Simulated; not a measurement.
A working input for La₂Mg (Cmcm, 6 atoms in the cell) (DFT, PBEsol, plane waves, default PAW files made with PBE):

Input:
```yaml
crystal:
  lattice:
    - [5.40508500, -3.14657000, 0.00000000]
    - [5.40508500, 3.14657000, 0.00000000]
    - [0.00000000, 0.00000000, 5.60551000]
  atoms:
    - { symbol: La, position: [0.69645000, 0.00095000, 0.75000000] }
    - { symbol: La, position: [0.30355000, 0.99905000, 0.25000000] }
    - { symbol: La, position: [0.00095000, 0.69645000, 0.25000000] }
    - { symbol: La, position: [0.99905000, 0.30355000, 0.75000000] }
    - { symbol: Mg, position: [0.35378000, 0.64622000, 0.75000000] }
    - { symbol: Mg, position: [0.64622000, 0.35378000, 0.25000000] }
kpoints:
  mp_grid: { grid: [3, 3, 3], shift: [0.5, 0.5, 0.5] }
hamiltonian:
  xc: pbesol
  pseudopotentials: { kind: paw }
scf:
  occupations: { method: fermi_dirac, width: 0.1 }
output:
  forces: true
  eigenvalues: true
  stress: true
```

The run converged in 6 iterations: free energy E − TS (on the zero of these files) -28469.4400 eV; Fermi level (on the code's own zero) 9.82 eV; pressure -1.80 GPa; largest force (vector length) 0.077 eV/Å. Each of these slips is then made, one at a time:

(1)
```diff
-  occupations: { method: fermi_dirac, width: 0.1 }
+  occupations: { method: fixed }
```

(2)
```diff
-    - [5.40508500, -3.14657000, 0.00000000]
-    - [5.40508500, 3.14657000, 0.00000000]
-    - [0.00000000, 0.00000000, 5.60551000]
+    - [2.86024800, -1.66509300, 0.00000000]
+    - [2.86024800, 1.66509300, 0.00000000]
+    - [0.00000000, 0.00000000, 2.96630800]
```

Task: Predict the outcome of each change.

Result: 
(1) Fixed (insulator-type) occupations in a metal. The run converged in 6 iterations without an error; against the sound input the free energy goes up by 20.0 meV/atom, the pressure goes from -1.80 to -1.97 GPa and the largest force goes from 0.077 to 0.067 eV/Å. The full log also holds (shortened here): “WARN: iter 1: σ=0 fill of 32 bands saw a band overlap (occupied 9.9650 eV > unoccupied 9.8942 eV) — on an unconverged iterate often a transient of an (band_overlap_at_count)”.

(2) Cell lengths in the wrong unit (bohr against Å). The run converged in 13 iterations without an error; against the sound input the free energy goes up by 46.6 eV/atom, the pressure goes from -1.80 to 3196 GPa and the largest force goes from 0.077 to 58.43 eV/Å.

The starting cell comes from a database of computed structures (which also holds hypothetical and non-ambient phases and stackings), without a prior relaxation at this level. The program's pressure includes its estimate of the finite-basis (Pulay) stress. Without a gap this mesh is coarse (it stands for a supercell whose shortest vector is 17 Å).

Left out of this page: 4 runs of the series outside the window shown, repeating another row's setting, or not comparable.
